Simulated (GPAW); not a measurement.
## A self-consistent single point of PtTe2 (P-3m1, 3 atoms in the cell) with GPAW

Method: PBE, GPAW PAW datasets PBE (gpaw-data 1.0.1) (plane waves; GPAW).

Input as run:

```python
from ase import Atoms
from ase.units import GPa
from gpaw import GPAW

atoms = Atoms(['Te', 'Te', 'Pt'],
              cell=[[2.015000, -3.490082, 0.000000],
                    [2.015000, 3.490082, 0.000000],
                    [0.000000, 0.000000, 5.220000]],
              positions=[[2.015000, 1.163361, 1.325880],
                         [2.015000, -1.163361, 3.894120],
                         [0.000000, 0.000000, 0.000000]],
              pbc=True)

calc = GPAW(mode={'name': 'pw', 'ecut': 600},
            xc='PBE',
            kpts={'size': (10, 10, 7), 'gamma': True},
            occupations={'name': 'methfessel-paxton', 'width': 0.2, 'order': 0},
            nbands=-9,
            convergence={'density': 1e-05},
            symmetry={'symmorphic': False, 'tolerance': 0.0005},
            maxiter=120,
            txt='-')

atoms.calc = calc

energy = atoms.get_potential_energy()
print('Energy (eV):', round(energy, 6))
forces = atoms.get_forces()
print('Forces (eV/Ang):')
print(forces.round(5))
stress = atoms.get_stress()
print('Stress (GPa, Voigt):', (stress / GPa).round(4))
```

Output, abridged:

```
Input parameters:
  convergence: {density: 1e-05}
  kpts: {gamma: True,
         size: (10, 10, 7)}
  maxiter: 120
  mode: {ecut: 600,
         name: pw}
  nbands: -9
  occupations: {name: methfessel-paxton,
                order: 0,
                width: 0.2}
  symmetry: {symmorphic: False,
             tolerance: 0.0005}
  xc: PBE

species:
  Te:
    name: Tellurium
    Z: 52.0
    valence: 6
    core: 46
    charge: 0.0
    file: Te.PBE.gz

    # Using partial waves for Te as LCAO basis

  Pt:
    name: Platinum
    Z: 78.0
    valence: 16
    core: 62
    charge: 0.0
    file: Pt.PBE.gz

    # Using partial waves for Pt as LCAO basis

Reference energy: -869956.729635  # eV

Spin-paired calculation

Convergence criteria:
 Maximum [total energy] change in last 3 cyles: 0.0005 eV / valence electron
 Maximum integral of absolute [dens]ity change: 1e-05 electrons / valence electron
 Maximum integral of absolute [eigenst]ate change: 4e-08 eV^2 / valence electron
 Maximum number of scf [iter]ations: 120

Symmetries present (total): 12
Symmetries with fractional translations: 0
700 k-points: 10 x 10 x 7 Monkhorst-Pack grid + [1/20,1/20,0.000000]
80 k-points in the irreducible part of the Brillouin zone
       k-points in crystal coordinates                weights
   0:     0.00000000    0.00000000    0.00000000          1/700
   1:     0.00000000    0.00000000    0.14285714          2/700
   2:     0.00000000    0.00000000    0.28571429          2/700
   [... 7 lines left out ...]
          ...
  79:     0.50000000    0.50000000    0.42857143          6/700

Wave functions: Plane wave expansion
  Cutoff energy: 600.000 eV
  Number of coefficients (min, max): 2409, 2465
  Pulay-stress correction: 0.000000 eV/Ang^3 (de/decut=0.000000)

Occupation numbers: Methfessel-Paxton:
  width: 0.2000  # eV
  order: 0

Eigensolver

Densities:
  Coarse grid: 24*24*30 grid
  Fine grid: 48*48*60 grid
  Total Charge: 0.000000

Density mixing:
  Method: separate
  Backend: pulay
  Linear mixing parameter: 0.05
  old densities: 5
  Damping of long wavelength oscillations: 50

Hamiltonian:
  XC and Coulomb potentials evaluated on a 48*48*60 grid
  External potential:
    NoExternalPotential

XC parameters: PBE with 2 nearest neighbor stencil

Number of atoms: 3
Number of atomic orbitals: 20
Number of bands in calculation: 23
Number of valence electrons: 28
Bands to converge: occupied

Density initialized from atomic densities
  20 bands from LCAO basis set
  3 bands from random numbers

Atomic positions and initial magnetic moments

Positions:
   0 Te     2.015000    1.163361    1.325880    ( 0.0000,  0.0000,  0.0000)
   1 Te     2.015000   -1.163361    3.894120    ( 0.0000,  0.0000,  0.0000)
   2 Pt     0.000000    0.000000    0.000000    ( 0.0000,  0.0000,  0.0000)

Unit cell:
           periodic     x           y           z      points  spacing
  1. axis:    yes    2.015000   -3.490082    0.000000    24     0.1454
  2. axis:    yes    2.015000    3.490082    0.000000    24     0.1454
  3. axis:    yes    0.000000    0.000000    5.220000    30     0.1740

  Lengths:   4.030000   4.030000   5.220000
  Angles:   90.000000  90.000000 119.999995

Effective grid spacing dv^(1/3) = 0.1620

     iter     time        total  log10-change:
                         energy   eigst   dens
iter:   1 --:--:--   -14.412449
iter:   2 --:--:--   -14.326962   -1.32  -1.31
iter:   3 --:--:--   -14.080049   -2.02  -1.33
iter:   4 --:--:--   -14.040098   -3.32  -1.42
iter:   5 --:--:--   -14.008022   -2.38  -1.53
iter:   6 --:--:--   -14.004953   -3.71  -2.11
iter:   7 --:--:--   -13.987123   -3.26  -2.26
iter:   8 --:--:--   -13.986781   -4.47  -2.64
iter:   9 --:--:--   -13.985862c  -4.00  -2.73
iter:  10 --:--:--   -13.985892c  -4.93  -3.31
iter:  11 --:--:--   -13.985888c  -6.12  -3.35
iter:  12 --:--:--   -13.985888c  -6.75  -3.36
iter:  13 --:--:--   -13.985956c  -5.58  -3.31
iter:  14 --:--:--   -13.985918c  -5.34  -3.20
iter:  15 --:--:--   -13.985907c  -6.09  -3.63
iter:  16 --:--:--   -13.985896c  -6.49  -3.86
iter:  17 --:--:--   -13.985891c  -6.80  -4.17
iter:  18 --:--:--   -13.985891c  -7.82c -4.31
iter:  19 --:--:--   -13.985892c  -7.26  -4.23
iter:  20 --:--:--   -13.985892c  -8.39c -4.55
iter:  21 --:--:--   -13.985892c  -9.29c -4.67
iter:  22 --:--:--   -13.985892c  -8.81c -4.80
iter:  23 --:--:--   -13.985893c  -9.06c -4.97
iter:  24 --:--:--   -13.985893c  -8.97c -5.20c

Converged after 24 iterations.

Dipole moment: (0.000000, -0.000000, -0.000000) |e|*Ang

Energy contributions relative to reference atoms: (reference = -869956.729635)

Kinetic:        +10.680237
Potential:      -11.091552
External:        +0.000000
XC:             -13.238764
Entropy (-ST):   -0.025762
Local:           -0.322933
SIC:             +0.000000
--------------------------
Free energy:    -13.998774
Extrapolated:   -13.985893

Showing only first 2 kpts
 Kpt  Band  Eigenvalues  Occupancy
  0    12      8.16671    1.99980
  0    13      9.77402    0.00000
  0    14      9.77402    0.00000
  0    15     10.12613    0.00000

  1    12      8.01621    2.00000
  1    13      9.59352    0.00000
  1    14      9.99534    0.00000
  1    15      9.99534    0.00000

Fermi level: 8.69354

No gap
No difference between direct/indirect transitions
Energy (eV): -13.985893

Forces in eV/Ang:
  0 Te    0.00000    0.00000    0.54682
  1 Te    0.00000   -0.00000   -0.54682
  2 Pt    0.00000    0.00000    0.00000

Stress tensor:
    -0.033936    -0.000000     0.000000
    -0.000000    -0.033936    -0.000000
     0.000000    -0.000000    -0.027852
Stress (GPa, Voigt): [-5.4371 -5.4371 -4.4624 -0.      0.     -0.    ]
```

The run converged in 24 iterations. GPAW prints stress with tension positive.

The starting cell has typed, rounded lattice constants, without a prior relaxation at this level. Spin-orbit coupling is off. Spin polarisation is off. With a pressure of about 5 GPa the cell is away from its equilibrium volume at this level.

Cost on one core of a shared machine: roughly 2 min.
